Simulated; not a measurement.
Base system: GaN in the zinc blende structure (space group F-43m, No. 216).

```
CELL_PARAMETERS angstrom
      0.00000     2.27425     2.27425
      2.27425     0.00000     2.27425
      2.27425     2.27425     0.00000
ATOMIC_POSITIONS crystal
  N  0.75000 0.75000 0.75000
  Ga 0.00000 0.00000 0.00000
```

The other end (x = 1) is AlN in the zinc blende structure (space group F-43m, No. 216): 10.67 Å³/atom, gap 3.31 eV; this end may not be an ambient phase.

Level of theory: PBE (PAW, no spin-orbit coupling).

For the base:

```
Quantity                               Result
-----------------------------  --------------
Shortest interatomic distance         1.970 Å
Electron mass                  0.14 mₑ (at Γ)
Band gap                              1.54 eV
```

Now apply this change: a fraction x = 0.333 of the Ga sites is given to Al, ordered in a cell of 6 atoms (starting symmetry Imm2) and fully relaxed.

Starting cell:

```
CELL_PARAMETERS angstrom
      0.00000    -2.25056    -2.25056
     -4.50111     0.00000     0.00000
      2.25056     4.50111    -2.25056
ATOMIC_POSITIONS crystal
  N  0.50000 0.25000 0.00000
  N  0.83333 0.58333 0.66667
  N  0.16667 0.91667 0.33333
  Ga 0.00000 0.00000 0.00000
  Ga 0.33333 0.33333 0.66667
  Al 0.66667 0.66667 0.33333
```

Question: What does the calculation give for the shortest interatomic distance, electron mass and band gap after the change?

Answer: The shortest interatomic distance falls by 0.0694 Å (1.970 Å → 1.900 Å); the electron mass goes from 0.14 mₑ (at Γ) to 0.19 mₑ along a, 0.20 mₑ along b, 0.21 mₑ along c (at Γ); the band gap grows by 0.73 eV to 2.27 eV.

These are small ordered cells, not random alloys; other orderings at the same x differ. Masses are band curvatures over ±0.01 Å⁻¹ around the edge; a, b and c are the axes of the conventional Imm2 cell (3.18, 9.55 and 4.50 Å), not the vectors of the starting cell. Whether these cells are dynamically stable was not tested. This is not the structure that GaN has at room temperature and ambient pressure. This is not the structure that AlN has at room temperature and ambient pressure.
